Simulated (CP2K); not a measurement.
How far to go with shifted k-point meshes: I (Cm, 4 atoms in the cell)

```xyz
4
Lattice="4.3661 0.0000 0.0000 -1.7228 4.0119 0.0000 0.0000 0.0000 9.8194" Properties=species:S:1:pos:R:3 pbc="T T T"
I      2.2362     3.3940     8.7205
I      1.7287     2.6238     3.7608
I      0.9146     1.3881     6.0586
I      0.4071     0.6178     1.1489
```

Computed with PBE, GPW, DZVP-MOLOPT-SR-GTH basis, GTH-PBE potentials (GTH_POTENTIALS) (CP2K).

Base settings: CUTOFF = 400 Ry; REL_CUTOFF = 50 Ry; SMEAR/METHOD = FERMI_DIRAC; ELECTRONIC_TEMPERATURE = 232.09 K; KPOINTS/SCHEME = MONKHORST-PACK 3 3 1; XC_FUNCTIONAL = PBE; I/BASIS_SET = DZVP-MOLOPT-SR-GTH-q7; I/POTENTIAL = GTH-PBE-q7; METHOD = GPW; EPS_DEFAULT = 1e-10.

Only quantities that move along the ladder and can be compared are tabulated.

The starting cell has typed, rounded lattice constants, without a prior relaxation at this level. Its lattice was rescaled by up to half a per cent. One atom was moved a little off its site on purpose. Values carry the incompleteness of an atom-centred basis. In the base run, forces exceed 1 eV/Å.

Steps (KPOINTS/SCHEME): MACDONALD 2 2 1 0 0 0.5; MACDONALD 3 3 1 0.1666666667 0.1666666667 0.5; MACDONALD 3 3 2 0.1666666667 0.1666666667 0; MONKHORST-PACK 4 4 2; MACDONALD 5 5 2 0.1 0.1 0; MACDONALD 6 6 3 0 0 0.1666666667; MACDONALD 7 7 3 0.07142857143 0.07142857143 0.1666666667; MONKHORST-PACK 8 8 4; MACDONALD 9 9 4 0.05555555556 0.05555555556 0; MONKHORST-PACK 10 10 4; MACDONALD 11 11 5 0.04545454545 0.04545454545 0.1; MACDONALD 12 12 5 0 0 0.1; MACDONALD 13 13 6 0.03846153846 0.03846153846 0; MACDONALD 15 15 6 0.03333333333 0.03333333333 0; MACDONALD 16 16 7 0 0 0.07142857143; MONKHORST-PACK 18 18 8.

Problem. What is the coarsest KPOINTS/SCHEME that holds the pressure within 0.2 GPa of the last step, with all finer ones?

Solution. MACDONALD 3 3 2 0.1666666667 0.1666666667 0; the step before is off by 0.25 GPa.

Problem. What is the coarsest KPOINTS/SCHEME that holds the forces within 0.005 eV/Å of the last step, with all finer ones?

Solution. MACDONALD 6 6 3 0 0 0.1666666667; the step before is off by 0.011 eV/Å.

Problem. What is the coarsest KPOINTS/SCHEME that holds the free energy within 5 meV/atom of the last step, with all finer ones?

Solution. MACDONALD 3 3 2 0.1666666667 0.1666666667 0; the step before is off by 37 meV/atom.

| KPOINTS/SCHEME | free energy less the last step's (meV/atom) | pressure (GPa) | largest difference of a force vector from the last step's (eV/Å) |
|---|---|---|---|
| MACDONALD 2 2 1 0 0 0.5 | 36.44 | 2.03 | 0.458 |
| MACDONALD 3 3 1 0.1666666667 0.1666666667 0.5 | 36.69 | 2.24 | 0.118 |
| MACDONALD 3 3 2 0.1666666667 0.1666666667 0 | -1.16 | 1.96 | 0.034 |
| MONKHORST-PACK 4 4 2 | -2.30 | 1.96 | 0.017 |
| MACDONALD 5 5 2 0.1 0.1 0 | -1.38 | 1.97 | 0.011 |
| MACDONALD 6 6 3 0 0 0.1666666667 | 0.04 | 1.99 | 0.000 |
| MACDONALD 7 7 3 0.07142857143 0.07142857143 0.1666666667 | 0.04 | 1.99 | 0.000 |
| MONKHORST-PACK 8 8 4 | 0.00 | 1.99 | 0.000 |
| MACDONALD 9 9 4 0.05555555556 0.05555555556 0 | 0.00 | 1.99 | 0.000 |
| MONKHORST-PACK 10 10 4 | 0.00 | 1.99 | 0.000 |
| MACDONALD 11 11 5 0.04545454545 0.04545454545 0.1 | 0.00 | 1.99 | 0.000 |
| MACDONALD 12 12 5 0 0 0.1 | 0.00 | 1.99 | 0.000 |
| MACDONALD 13 13 6 0.03846153846 0.03846153846 0 | 0.00 | 1.99 | 0.000 |
| MACDONALD 15 15 6 0.03333333333 0.03333333333 0 | 0.00 | 1.99 | 0.000 |
| MACDONALD 16 16 7 0 0 0.07142857143 | 0.00 | 1.99 | 0.000 |
| MONKHORST-PACK 18 18 8 | 0.00 | 1.99 | 0.000 |

Two neighbours can agree and both be off: MACDONALD 2 2 1 0 0 0.5 and MACDONALD 3 3 1 0.1666666667 0.1666666667 0.5 differ by 0.25 meV/atom in the free energy, yet lie about 37 meV/atom from the last step.
